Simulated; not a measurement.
**PbSe, response to strain**

The reference is PbSe in the rock salt structure (space group Fm-3m, No. 225; a = 6.041 Å).

Strains are applied to the cell and any free atomic positions relax.

All numbers come from DFT with LDA, PAW potentials and a 420 eV plane-wave cutoff, no spin-orbit coupling.

For the base:

The band gap is 0.05 eV, about the width of the smearing.

The aim is a band gap between 0.31 eV and 0.36 eV. Which of these changes reaches it?
(A) isotropic strain +1.50 %
(B) isotropic strain +0.50 %
(C) isotropic strain +1.00 %
(D) isotropic strain +2.00 %
(E) isotropic strain +3.00 %

E, isotropic strain +3.00 %. It gives 0.33 eV; isotropic strain +0.50 % gives 0.10 eV; isotropic strain +1.00 % gives 0.15 eV; isotropic strain +2.00 % gives 0.24 eV; isotropic strain +1.50 % gives 0.20 eV. Changes not listed may reach it too

With Pb present, leaving out spin-orbit coupling can change the band edges. Stability against distortions was not tested. All final runs are without spin polarisation. The small gap of PbSe can change with the level of theory.
